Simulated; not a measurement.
Starting geometry of a relaxation of a model of amorphous Ge20Sb20Te50, as a machine-learned potential (CHGNet) left it. It is a model cell: composition and starting density were chosen by hand, and all elements were melted together.

```xyz
90
Lattice="14.3649 0.0000 0.0000 0.0000 14.3649 0.0000 0.0000 0.0000 14.3649" Properties=species:S:1:pos:R:3 pbc="T T T"
Ge     5.2175     1.4720     0.7168
Ge     2.2174    11.7597     8.0752
Ge    13.8435     2.2769     7.2886
Ge    11.1494     3.4950    10.6966
Ge     3.7256    10.0899    11.3826
Ge     2.6725     1.6617     4.0743
Ge     4.3820    11.5615     3.6930
Ge    12.9838    14.0122     0.8244
Ge     7.8887    11.2991     5.2054
Ge     0.1176    10.4065     3.4308
Ge     9.6611     7.3411    12.4532
Ge     0.1124     9.5355     9.7896
Ge     0.0593     3.4475     0.6810
Ge     5.1202     3.2099     9.6167
Ge     5.4443     9.8140     0.3423
Ge     5.2585     5.8721     6.3222
Ge    11.7540    10.3776     7.3547
Ge     7.5261     5.4396     9.8718
Ge     6.8646     4.9082     2.3480
Ge    10.6884     3.8246     3.4646
Sb     2.0983    12.2891     0.2385
Sb     0.2474     5.5539    10.0825
Sb     0.9566     8.1810    13.7713
Sb    11.7282    13.1684     4.6532
Sb     2.5503     5.8054     3.1573
Sb     8.8891     7.7870     6.7390
Sb     8.2350     3.0620     0.5426
Sb     7.8611    14.1490     3.1031
Sb     6.5851     1.0297     8.6236
Sb    13.7827    13.5601    10.5827
Sb    12.0327    10.6526    12.7892
Sb     8.0318    11.5159     8.7865
Sb     8.0318    11.1561    11.7500
Sb     3.7336    14.1536    11.1705
Sb     3.0881     2.5736     7.9150
Sb    11.1526     5.7198    14.1479
Sb     7.1097     6.3137    12.6663
Sb    10.0743     1.8736     6.9006
Sb     2.1412     3.2927    12.7871
Sb    11.8397     7.4722     3.8479
Te     4.4999     3.1951     5.4296
Te     9.4321     9.6657    13.8674
Te     4.2528     3.9167     1.6152
Te     1.5231     0.5712     6.3326
Te     5.9016    13.3954     5.1262
Te     7.8727     3.5718     7.7945
Te     2.8039     9.6697     1.3311
Te     2.2471    11.0454     5.4032
Te     1.1661    11.5138    11.8840
Te    13.2639     9.9130     1.0102
Te     4.8155    12.2615    13.1255
Te     4.9256     2.3524    12.2708
Te     7.7206     0.1697     0.2005
Te     9.4109    13.4064     6.5789
Te     0.6923     3.4885     3.4012
Te    10.5005    13.0766     2.0841
Te     9.6956     6.6272     1.9787
Te     0.9802     4.6061     7.3404
Te     6.8532    10.6856     2.4888
Te     8.1124     2.6613     3.7465
Te     4.6449    13.0457     8.6523
Te     6.1201     8.8508    11.3456
Te     3.7356     7.6532     4.9368
Te    11.9833     5.2005     8.8464
Te     1.4429     1.3267    10.2086
Te    13.8127     6.1526     0.9567
Te     5.7903     7.1508     0.7286
Te     1.0595     0.8009    14.2515
Te     3.7270    14.0032     2.1931
Te    13.4319     3.5844    12.1974
Te     7.2274     6.7630     4.5786
Te    11.7378    13.6778    12.8070
Te    10.8323     5.5739     5.7945
Te     2.4547     6.1382    12.2059
Te    10.4600     9.8903     4.7861
Te     0.3605     7.5839     4.2569
Te    14.2781    13.1715     3.3293
Te     2.7612     9.1401     8.9469
Te    12.2297     1.8375     4.8506
Te    13.6841    12.2978     7.8745
Te     6.5560     9.6865     7.0607
Te     8.5108     3.6770    12.0071
Te     9.3721     7.5013     9.6287
Te    10.6663    11.0105    10.0122
Te    13.4725     8.3829     7.6150
Te    11.1500     2.8671     0.8751
Te    13.2005     7.9293    11.5913
Te    11.7476     1.1834     9.2021
Te     7.9837    14.0132    10.6349
Te     4.8354     5.8737     9.2296
```

Level of theory: PBE-D3(BJ), scalar-relativistic without spin-orbit coupling, PAW (unnamed code default set, large-core Te) (plane waves to 420 eV). Sampling: the zone centre alone; Fermi-Dirac width 0.05 eV; no spin polarisation. The cell may change its volume and shape.

Neighbours within Ge-Ge 2.85 Å, Ge-Sb 3.11 Å, Ge-Te 3.18 Å, Sb-Sb 3.34 Å, Sb-Te 3.42 Å, Te-Te 3.31 Å count as bonded.

**Question.** What does the relaxation do?

**Answer.** The energy falls by 189 meV/atom in 100 steps, and the largest force component goes from 0.90 to 0.024 eV/Å. The calculation finished and met its thresholds. The volume changes by -9.1 %, to 2693.5 Å³ (the energy change holds a step of up to some meV/atom where a fresh plane-wave basis is taken at the new cell). The cell does not stay cubic: its edges end near 13, 13 and 16 Å. A bulk glass is isotropic, so this stretch along z belongs to the small periodic model and is no property of the material. Stress components of up to 0.03 GPa stay. Mean coordination at one set of cut-offs (metal atoms count anions alone where O, N, F or Cl are present): Ge 4.20 to 4.05, Sb 4.65 to 5.00, Te 3.26 to 3.70.

**Question.** Which 6 atoms move most, and how (Å, apart from the cell's own change and a common shift)?

**Answer.** 
| atom | dx | dy | dz |
|---|---|---|---|
| Te41 | 0.78 | -1.04 | 1.70 |
| Ge13 | 1.33 | -0.83 | 1.24 |
| Ge6 | 1.73 | -0.71 | 0.61 |
| Te55 | 1.85 | 0.20 | 0.50 |
| Te86 | 1.51 | 0.47 | 1.00 |
| Te89 | -0.34 | 0.86 | 1.52 |
